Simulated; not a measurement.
Start from ZrN in the rock salt structure (space group Fm-3m, No. 225; a = 4.5951 Å; relaxed with 0.1 eV smearing). Axes: x, y, z lie along the cube axes.

(Cell as relaxed with PBE.)

Levels (PAW): PBE (420 eV, no spin-orbit coupling); r2SCAN (500 eV, spin-orbit coupling left out).

Each level relaxes its own structure.

| base | PBE | r2SCAN |
|---|---|---|
| volume per atom | 12.13 Å³ | 12.06 Å³ |
| lattice parameter a | 4.595 Å | 4.586 Å |
| band gap | zero | zero |

Perturbation: tensor shear ε_xz = −0.15 % (engineering shear γ = -0.0030), atoms relaxed at fixed cell.

```tsv
quantity	PBE	r2SCAN
shortest interatomic distance	2.298 Å	___
energy relative to the base (free energy F)	0.0 meV/atom	___
stress (xx, yy, zz, yz, xz, xy; compression positive)	(0.0, 0.0, 0.0, 0.0, 0.4, 0.0) GPa	___
```

Task: Predict the r2SCAN column.

Result: 
- shortest interatomic distance, r2SCAN: 2.293 Å
- energy relative to the base (free energy F), r2SCAN: 0.0 meV/atom
- stress (xx, yy, zz, yz, xz, xy; compression positive), r2SCAN: (0.0, 0.0, 0.0, 0.0, 0.4, 0.0) GPa

PBE's shortest interatomic distance lies 0.0043 Å above r2SCAN's (0.2 %); the two agree on the energy relative to the base and stress. Neither level is exact; r2SCAN is the comparison here, not a measurement.

The cells carry an imposed strain or load. No phonon test of stability was made. The final runs are not spin-polarised. An odd electron count without spin: ZrN.
